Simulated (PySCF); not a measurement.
Convergence series on NaCl (Fm-3m, 2 atoms in the cell)

```
NaCl
1.0
    0.00000     2.80580     2.80580
    2.80580     0.00000     2.80580
    2.80580     2.80580     0.00000
Na Cl
1 1
Direct
  0.00000   0.00000   0.00000
  0.50000   0.50000   0.50000
```

Method of the run: LDA, Gaussian basis gth-dzvp-molopt-sr, GTH pseudopotentials gth-pade, FFT density fitting with multigrid (PySCF).

The starting cell comes from a database of computed structures (which also holds hypothetical and non-ambient phases and stackings), without a prior relaxation at this level. Its lattice was rescaled by a random factor within 2.5 % of one. Values carry the incompleteness of an atom-centred basis. The mesh is very coarse (it stands for a supercell whose shortest vector is 8 Å): a converged loop gives no converged values here.

Held fixed: cell.basis = gth-dzvp-molopt-sr; cell.pseudo = gth-pade; cell.ke_cutoff = 350 Ha; make_kpts mesh = 2 2 2; mf.xc = LDA,PW; solver class = KRKS; density fitting = multigrid_numint; mf.conv_tol = 1e-07 Ha; mf.max_cycle = 50.

ΔF is the free energy per atom less that of the last row (1e-12).

```
cell.precision  ΔF (meV/atom)  gap on the mesh (eV)
--------------  -------------  --------------------
0.001                   165.2                 4.581
0.0001                   88.5                 4.595
1e-05                   -10.4                 4.572
1e-06                    -5.5                 4.577
1e-07                    0.00                 4.580
1e-10                    0.00                 4.580
1e-12                    0.00                 4.580
```

Energy within 5 meV/atom of the last row: from cell.precision = 1e-07 on; the one before it is off by 5.5 meV/atom.

Gap on the mesh within 0.01 eV of the last row: from cell.precision = 1e-05 on; the one before it is off by 0.014 eV.

Gaps are taken between levels on the mesh.
